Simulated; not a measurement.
Response to strain in Co

Take Co in the hcp (Mg type) structure (space group P6_3/mmc, No. 194; ferromagnetic; relaxed with 0.1 eV smearing) as the base.

```xyz
2
Lattice="2.4936 0.0000 0.0000 -1.2468 2.1595 0.0000 0.0000 0.0000 4.0367" Properties=species:S:1:pos:R:3 pbc="T T T"
Co     0.0000     1.4397     3.0275
Co     1.2468     0.7198     1.0092
```

Cartesian axes are those of the cell as printed.

Strains are applied to the cell and any free atomic positions relax; under biaxial strain the out-of-plane vector relaxes too; under stress the whole cell relaxes.

Level of theory: PBE/PAW, without spin-orbit coupling, earlier PAW set.

Notes on the quantities. pressure: mean of the normal stresses, compression positive; energy relative to the base: free energy F.

```json
[
 {"change": "base", "pressure": "0.0 GPa", "volume per atom": "10.87 Å³", "energy relative to the base": "0 meV/atom", "space group": "P6_3/mmc (No. 194)"},
 {"change": "biaxial strain −3.64 %, plane normal [001], relaxed out of plane", "pressure": "13.9 GPa", "volume per atom": "10.31 Å³", "energy relative to the base": "–", "space group": "P6_3/mmc (No. 194)"},
 {"change": "isotropic strain +1.74 %", "pressure": "-9.7 GPa", "volume per atom": "11.45 Å³", "energy relative to the base": "+18 meV/atom", "space group": "P6_3/mmc (No. 194)"},
 {"change": "uniaxial strain ε_xx = −2.31 %", "pressure": "5.4 GPa", "volume per atom": "10.62 Å³", "energy relative to the base": "+7.0 meV/atom", "space group": "Cmcm (No. 63)"},
 {"change": "uniaxial strain ε_xx = −1.33 %", "pressure": "3.0 GPa", "volume per atom": "10.72 Å³", "energy relative to the base": "+2.2 meV/atom", "space group": "Cmcm (No. 63)"},
 {"change": "uniaxial strain ε_yy = −5.57 %", "pressure": "14.7 GPa", "volume per atom": "10.26 Å³", "energy relative to the base": "+43 meV/atom", "space group": "Cmcm (No. 63)"},
 {"change": "uniaxial strain ε_zz = −0.95 %", "pressure": "2.1 GPa", "volume per atom": "10.77 Å³", "energy relative to the base": "+1.3 meV/atom", "space group": "P6_3/mmc (No. 194)"},
 {"change": "uniaxial stress, 0.5 GPa compression along x", "pressure": "–", "volume per atom": "10.86 Å³", "energy relative to the base": "0.0 meV/atom", "space group": "Cmcm (No. 63)"},
 {"change": "uniaxial stress, 1 GPa compression along x", "pressure": "–", "volume per atom": "10.85 Å³", "energy relative to the base": "+0.1 meV/atom", "space group": "Cmcm (No. 63)"},
 {"change": "tensor shear ε_xy = −0.91 %", "pressure": "0.1 GPa", "volume per atom": "10.87 Å³", "energy relative to the base": "?", "space group": "P2_1/m (No. 11)"}
]
```

Problem. What belongs in the blanks?

Solution. 
- tensor shear ε_xy = −0.91 %, energy relative to the base: +1.0 meV/atom

Only ferromagnetic order was run, which is the order of real hcp cobalt. Beyond what the load breaks, stability against distortions was not tested.
